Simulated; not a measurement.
**Response to strain in KF**

The parent structure is KF in the rock salt structure (space group Fm-3m, No. 225; a = 5.307 Å). Axes: x, y, z lie along the cube axes.

Strains are applied to the cell and any free atomic positions relax; under biaxial strain the out-of-plane vector relaxes too.

Method: PBEsol/PAW, spin-orbit coupling left out.

Notes on the quantities. pressure: mean of the normal stresses, compression positive; energy relative to the base: free energy F.

```json
[
 {"case": "base", "band gap": "6.15 eV", "out-of-plane strain": "–", "pressure": "-0.01 GPa", "energy relative to the base": "0 meV/atom"},
 {"case": "biaxial strain −2.08 %, plane normal [111], relaxed out of plane", "band gap": "6.25 eV", "out-of-plane strain": "+1.90 %", "pressure": "0.78 GPa", "energy relative to the base": "+2.8 meV/atom"},
 {"case": "biaxial strain −1.25 %, plane normal [111], relaxed out of plane", "band gap": "6.21 eV", "out-of-plane strain": "+1.14 %", "pressure": "0.45 GPa", "energy relative to the base": "+1.0 meV/atom"},
 {"case": "biaxial strain −0.83 %, plane normal [111], relaxed out of plane", "band gap": "(withheld)", "out-of-plane strain": "(withheld)", "pressure": "(withheld)", "energy relative to the base": "+0.4 meV/atom"},
 {"case": "biaxial strain −0.42 %, plane normal [111], relaxed out of plane", "band gap": "6.17 eV", "out-of-plane strain": "+0.37 %", "pressure": "0.15 GPa", "energy relative to the base": "+0.1 meV/atom"},
 {"case": "biaxial strain +0.42 %, plane normal [111], relaxed out of plane", "band gap": "6.12 eV", "out-of-plane strain": "-0.41 %", "pressure": "-0.15 GPa", "energy relative to the base": "+0.1 meV/atom"},
 {"case": "biaxial strain +0.83 %, plane normal [111], relaxed out of plane", "band gap": "6.10 eV", "out-of-plane strain": "-0.79 %", "pressure": "-0.29 GPa", "energy relative to the base": "+0.4 meV/atom"},
 {"case": "biaxial strain +1.25 %, plane normal [111], relaxed out of plane", "band gap": "6.07 eV", "out-of-plane strain": "-1.19 %", "pressure": "-0.43 GPa", "energy relative to the base": "+1.0 meV/atom"},
 {"case": "biaxial strain +1.67 %, plane normal [111], relaxed out of plane", "band gap": "6.04 eV", "out-of-plane strain": "-1.59 %", "pressure": "-0.57 GPa", "energy relative to the base": "+1.7 meV/atom"},
 {"case": "biaxial strain +2.08 %, plane normal [111], relaxed out of plane", "band gap": "6.01 eV", "out-of-plane strain": "-1.99 %", "pressure": "-0.70 GPa", "energy relative to the base": "+2.6 meV/atom"}
]
```

### Question
Fill in the withheld entries from the trend.

### Answer

- biaxial strain −0.83 %, plane normal [111], relaxed out of plane, band gap: 6.19 eV
- biaxial strain −0.83 %, plane normal [111], relaxed out of plane, out-of-plane strain: +0.75 %
- biaxial strain −0.83 %, plane normal [111], relaxed out of plane, pressure: 0.30 GPa

No phonon test of stability was made.
